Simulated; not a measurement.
Consider a (001) superlattice of 8 unit cells of CsPbBr3 and 2 of CsSnBr3 (both in the cubic perovskite type), in-plane lattice that of CsPbBr3; the cell holds Cs10Br30Pb8Sn2 (CsPbBr3 and CsSnBr3 held in this type, which need not be the stable form; untilted and non-polar, as the cell's symmetry holds it, where a distortion can lie lower).

The numbers are results of PBE (plane waves to 420 eV, PAW), not measurements. Scalar-relativistic, without spin–orbit coupling; in lead halide perovskites it strongly lowers the conduction edge, of Pb 6p character, so the gap with it would be much smaller. Its k-point mesh 5×5×1, Fermi–Dirac width 0.01 eV.

### Question
Predict its period and gap.

### Answer
```
Item                                                                                       Result
--------------------------------------------------------------------------  ---------------------
period                                                                                    59.69 Å
in-plane lattice vector                                                                   6.000 Å
strain of bulk CsSnBr3 held on this lattice, in plane and along the normal  +1.87 %, then -0.51 %
PBE gap of the superlattice over the mesh and listed points off it                        1.15 eV
```
